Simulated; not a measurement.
**zinc-blende ZnS: the defect Sn on the Zn site (Sn_Zn)**

These are PBE, PAW (plane waves to 420 eV) values and carry that method's errors. A supercell of 64 sites (2×2×2 repeats of a cell of 8 atoms) was used; the energies come from a 2×2×2 shifted sampling of its zone. Site at the start: the Zn site. Charged cells carry a point-charge image correction with potential alignment at far atoms. Dielectric constants: PBE linear response of the host. Host gap at this level: 2.01 eV. These values are not converged in cell size to better than tenths of an eV. The semilocal functional narrows the gap, so deep levels can fall outside it. Spin–orbit coupling is left out, which matters for these heavy elements. Each state is the lowest found from its start.

Formation energies E_f are given with the Fermi level at the valence-band maximum. Chemical conditions: S-rich (Δμ(Zn) = -1.65 eV, Δμ(Sn) = -1.21 eV, bounded by SnS2 (P-3m1); only phases computed here count, gases as isolated molecules at 0 K). Reference phases: Sn: beta tin, Zn: hcp Zn.

Charges with a result: +2, +1, 0, −1. Others weren't obtained, and one of them could lie lower, also by skipping a charge.

| charge | moment (μB) | largest move off a lattice site (Å) | image correction with alignment (eV) | E_f, S-rich (eV) |
|---|---|---|---|---|
| +2 | not spin-polarised | 0.12 | 0.99 | -0.18 |
| +1 | 1.0 | 0.23 | 0.32 | 0.65 |
| 0 | not spin-polarised | 0.35 | 0.00 | 1.78 |
| −1* | quenched | 0.36 | – | – |

* At this level the carrier isn't localised at the defect: at charge −1 electrons occupy the conduction band. Such a state is shallow or no state of the defect, and this cell gives it no level.

Starting moments that weren't kept: charge −1 began with 1 μB and ended with 0.0.

Transition levels above the valence-band maximum: ε(+2/+1) = 0.84 eV; ε(+1/0) = 1.12 eV. On the lower envelope of the bound states, inside the gap: (+2/+1) at 0.84 eV; (+1/0) at 1.12 eV.
